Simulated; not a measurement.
Results of r²SCAN (plane waves, PAW) for double-hcp La.

Run with plane-wave cutoff 600 eV, 12×12×4 k mesh (along the axes of the cell as run), Fermi–Dirac smearing 0.1 eV, finite displacements, scalar-relativistic PAW data made under PBE.

The cell has the measured lattice parameters. Conventional cell: a = 3.7700 Å, b = 3.7700 Å, c = 12.1300 Å, α = 90.00°, β = 90.00°, γ = 120.00°.

La is taken in the hexagonal space group P6₃/mmc (No. 194), Pearson symbol hP4. Conventional cell: a = b = 3.7700 Å, c = 12.1300 Å, α = β = 90.00°, γ = 120.00°. La1 on 2a is surrounded by 12 La at 3.733–3.770 Å and 6 La at 5.305 Å. La2 on 2c has 12 La at 3.733–3.770 Å and 6 La at 5.305 Å. (Neighbours: up to the widest gap in distance over summed covalent radii, below 1.35, at either atom.)

Harmonic phonon frequencies (cm⁻¹; i marks an imaginary mode):

```json
[
 {"q point": "Γ", "frequencies": "0 0 0 27 27 32 32 32 32 62 65 67"},
 {"q point": "M", "frequencies": "11i 17 29 39 54 57 63 65 68 72 78 97"},
 {"q point": "A", "frequencies": "18 18 18 18 35 35 35 35 37 37 75 75"}
]
```

Note: the cell isn't this level's own, so it is under some stress, which shifts stiffness and frequencies.
